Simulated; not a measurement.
Starting structure for SiH3 on the (0001) surface of wurtzite GaN (2x2 N adatom at H3; a constructed slab, bottom: 3 H on 4 bottom sites), one in a cell of 36 Å², started at the site 'over Ga at depth 1.1 Å'.

Host crystal: wurtzite GaN, with a band gap (PBE, scalar-relativistic without spin-orbit coupling).

```yaml
crystal:
  lattice:
    - [6.43695, 0.00000, 0.00000]
    - [-3.21848, 5.57456, 0.00000]
    - [0.00000, 0.00000, 32.50000]
  atoms:
    - { symbol: N, position: [0.33363, 0.16637, 0.33318] }
    - { symbol: N, position: [0.83274, 0.16638, 0.33321] }
    - { symbol: N, position: [0.33362, 0.66726, 0.33321] }
    - { symbol: N, position: [0.83335, 0.66665, 0.33094] }
    - { symbol: Ga, position: [0.16669, 0.33331, 0.35248] }
    - { symbol: Ga, position: [0.67403, 0.34816, 0.35132] }
    - { symbol: Ga, position: [0.15184, 0.82597, 0.35132] }
    - { symbol: Ga, position: [0.67410, 0.82590, 0.35124] }
    - { symbol: N, position: [0.16667, 0.33333, 0.41225] }
    - { symbol: N, position: [0.66667, 0.33333, 0.41225] }
    - { symbol: N, position: [0.16667, 0.83333, 0.41225] }
    - { symbol: N, position: [0.66667, 0.83333, 0.41225] }
    - { symbol: Ga, position: [0.33333, 0.16667, 0.43213] }
    - { symbol: Ga, position: [0.83333, 0.16667, 0.43213] }
    - { symbol: Ga, position: [0.33333, 0.66667, 0.43213] }
    - { symbol: Ga, position: [0.83333, 0.66667, 0.43213] }
    - { symbol: N, position: [0.33312, 0.16688, 0.49233] }
    - { symbol: N, position: [0.83456, 0.16848, 0.49280] }
    - { symbol: N, position: [0.33152, 0.66544, 0.49280] }
    - { symbol: N, position: [0.83413, 0.66587, 0.49286] }
    - { symbol: Ga, position: [0.16833, 0.33167, 0.51330] }
    - { symbol: Ga, position: [0.66339, 0.33175, 0.51312] }
    - { symbol: Ga, position: [0.16825, 0.83661, 0.51312] }
    - { symbol: Ga, position: [0.66669, 0.83331, 0.51197] }
    - { symbol: N, position: [0.16996, 0.33004, 0.57403] }
    - { symbol: N, position: [0.65995, 0.32997, 0.57393] }
    - { symbol: N, position: [0.17003, 0.84005, 0.57393] }
    - { symbol: N, position: [0.66659, 0.83341, 0.57190] }
    - { symbol: Ga, position: [0.33334, 0.16666, 0.59999] }
    - { symbol: Ga, position: [0.83436, 0.16897, 0.59168] }
    - { symbol: Ga, position: [0.33103, 0.66564, 0.59168] }
    - { symbol: Ga, position: [0.83445, 0.66555, 0.59162] }
    - { symbol: N, position: [0.33330, 0.16670, 0.66634] }
    - { symbol: N, position: [0.83112, 0.16239, 0.65147] }
    - { symbol: N, position: [0.33761, 0.66888, 0.65147] }
    - { symbol: N, position: [0.83120, 0.66880, 0.65142] }
    - { symbol: Ga, position: [0.14780, 0.35220, 0.67976] }
    - { symbol: Ga, position: [0.70424, 0.35218, 0.67976] }
    - { symbol: Ga, position: [0.14782, 0.79576, 0.67976] }
    - { symbol: Ga, position: [0.66668, 0.83332, 0.66007] }
    - { symbol: H, position: [0.33200, 0.16800, 0.30162] }
    - { symbol: H, position: [0.83602, 0.16807, 0.30164] }
    - { symbol: H, position: [0.33193, 0.66398, 0.30164] }
    - { symbol: N, position: [0.99993, 0.50007, 0.71480] }
    - { symbol: Si, position: [0.14780, 0.35219, 0.75234] }
    - { symbol: H, position: [0.36530, 0.35219, 0.76772] }
    - { symbol: H, position: [0.14780, 0.56969, 0.76772] }
    - { symbol: H, position: [0.93031, 0.13470, 0.76772] }
```

Calculation: PBE (plane waves to 420 eV, PAW).

Slab: 48 atoms, 13.4 Å thick at the start with caps and adatoms under the adsorbate (thin: gaps and levels are the slab's own); k 4x4x1, smearing 0.01 eV, dipole-corrected; 23 atoms held, the rest relaxed; no symmetry held; spin-polarised, no spin-orbit, no U, no dispersion correction. Held atoms (counted from 1): 1, 2, 3, 4, 5, 6, 7, 8, 9, 10, 11, 12, 13, 14, 15, 16, 17, 18, 19, 20, 41, 42, 43.

Question: Which atoms move most when this structure relaxes, how far, and what energy is gained?

Answer: the energy falls by 3.20 eV. The run ends with a moment of 0.0 μB a cell, a value that depends on the mesh. At the end it is bonded to N. In PBE it is, or lies within 0.03 eV of, the lowest of the starts that converged. Moves over a fifth of the largest (Å, atoms counted from 1):

```csv
atom,Δx,Δy,Δz
H46,-1.60,1.50,0.58
H47,-1.93,0.34,0.58
Si45,-1.43,0.83,0.55
H48,-0.76,0.64,0.58
```

Path of the relaxation:

| step | E − E_final (eV) |
|---|---|
| 1 | 3.198 |
| 4 | 1.373 |
| 7 | 0.323 |
| 10 | 0.131 |
| 12 | 0.073 |
| 15 | 0.017 |
| 18 | 0.001 |
| 21 | 0.000 |
